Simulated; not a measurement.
Results of BLYP (plane waves, PAW) for chalcopyrite LiInTe2.

Settings: plane-wave cutoff 520 eV, 8×8×8 k mesh, Fermi–Dirac smearing 0.01 eV, scalar-relativistic PAW data made under PBE.

On both sides of the equilibrium volume: at 35.512 Å³/atom the pressure is 0.44 GPa and the direct gap at Γ 1.207 eV; at 36.961 Å³/atom they are -0.39 GPa and 1.124 eV. The fitted bulk modulus is 20.4 GPa.

### Question
Work out the volume deformation potential of this gap and its pressure coefficient, in two ways.

### Answer
a_V = dE_g/d ln V = (1.124 − 1.207)/ln(36.961/35.512) = -2.08 eV. Since dP = −B d ln V, dE_g/dP = −a_V/B = 102 meV/GPa. Straight from the pressures: (1.207 − 1.124)/(0.44 − (-0.39)) = 100 meV/GPa. At this level and over this range the gap at Γ widens under pressure.

Spin–orbit coupling is not included; with these elements it can move the gap by several tenths of an eV or more.

Note: the cell is over a tenth larger than the published one (another phase or state, or a fault of the published cell, is possible).
